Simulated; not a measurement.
System: Cl vacancy in CsCl (Pm-3m) (charge state +1). Calculation: PBE, PAW (plane waves to 420 eV).

54-site cell at the relaxed PBE lattice, the Γ point alone, smearing 0.01 eV, spin-restricted, no finite-size correction. Static, classical nuclei. Spin-orbit coupling is left out. The charge state is imposed; whether it is stable for some Fermi level was not computed. Forms of the defect that were not tried may lie lower.

Barriers: single points on a 2×2×2 k-point mesh shifted by half a step at the bands' geometries.

Relaxed starting cell (atoms counted from 1):

```xyz
53
Lattice="12.6088 0.0000 0.0000 0.0000 12.6088 0.0000 0.0000 0.0000 12.6088" Properties=species:S:1:pos:R:3 pbc="T T T"
Cs    -0.1092    -0.0932    -0.0998
Cs    -0.1079    -0.0944     4.3041
Cs    -0.0077     0.0032     8.4069
Cs    -0.1071     4.3106    -0.0994
Cs    -0.1026     4.3089     4.3039
Cs    -0.0113     4.2141     8.4067
Cs    -0.0071     8.4130    -0.0059
Cs    -0.0058     8.4119     4.2044
Cs    -0.0028     8.4127     8.4044
Cs     4.2949    -0.0955    -0.1004
Cs     4.2956    -0.0956     4.3030
Cs     4.2026     0.0033     8.4051
Cs     4.2969     4.3084    -0.0963
Cs     4.3005     4.3085     4.3078
Cs     4.1992     4.2138     8.4106
Cs     4.2034     8.4104     0.0017
Cs     4.2046     8.4100     4.2125
Cs     4.1923     8.4130     8.4111
Cs     8.3970     0.0014    -0.0029
Cs     8.3979     0.0017     4.2079
Cs     8.4019     0.0101     8.4070
Cs     8.3993     4.2121    -0.0008
Cs     8.4037     4.2122     4.2094
Cs     8.3985     4.2053     8.4087
Cs     8.4029     8.4114     0.0061
Cs     8.4032     8.4117     4.2014
Cs     8.3996     8.4122     8.4082
Cl     2.0957     2.1070     6.1071
Cl     2.0940     2.1079    10.7047
Cl     2.0983     6.1125     2.1042
Cl     2.0971     6.3098     6.3064
Cl     2.0958     6.3097    10.5113
Cl     2.0943    10.7085     2.1022
Cl     2.0957    10.5147     6.3046
Cl     2.0958    10.5151    10.5098
Cl     6.1011     2.1054     2.1026
Cl     6.2981     2.1074     6.3052
Cl     6.2954     2.1073    10.5102
Cl     6.3007     6.3077     2.1057
Cl     6.3027     6.3131     6.3118
Cl     6.3005     6.3129    10.5097
Cl     6.2970    10.5129     2.1036
Cl     6.3004    10.5112     6.3086
Cl     6.3013    10.5108    10.5068
Cl    10.6966     2.1085     2.1033
Cl    10.5035     2.1074     6.3053
Cl    10.5008     2.1079    10.5107
Cl    10.5055     6.3104     2.1022
Cl    10.5006     6.3125     6.3070
Cl    10.4989     6.3132    10.5050
Cl    10.5022    10.5155     2.1010
Cl    10.4985    10.5103     6.3062
Cl    10.4998    10.5114    10.5041
```
Cell charge +1.

End state 1 differs by these moves (Å; atoms that move under 0.08 Å are left out):

```
atom  element     Δx     Δy     Δz
----  -------  -----  -----  -----
1          Cs   0.00   0.00   0.20
2          Cs   0.10   0.10  -0.10
3          Cs  -0.10  -0.10  -0.10
4          Cs   0.00   0.00   0.20
5          Cs   0.10  -0.09  -0.10
6          Cs  -0.10   0.09  -0.10
10         Cs   0.00   0.01   0.20
11         Cs  -0.10   0.10  -0.10
12         Cs   0.09  -0.10  -0.10
13         Cs   0.00   0.00   0.20
14         Cs  -0.09  -0.09  -0.10
15         Cs   0.10   0.09  -0.10
28         Cl   0.00   0.00   0.39
29         Cl   0.00   0.00   3.81
30         Cl   0.00   0.20   0.00
32         Cl   0.00  -0.20   0.00
33         Cl   0.00  -0.19   0.00
35         Cl   0.00   0.19   0.00
36         Cl   0.20   0.00   0.00
38         Cl  -0.19   0.00   0.00
45         Cl  -0.19   0.00   0.00
47         Cl   0.20   0.00   0.00
```

### Question
What forward and backward barriers to end state 1 does PBE, PAW give?

### Answer
forward 0.28 eV, backward 0.28 eV; at the saddle point atom 29 has neighbours 3 Cs at 3.24, Cs at 3.25 Å. The saddle point's order was not checked, and it lies on a symmetry element of the cell, where a band can be held.
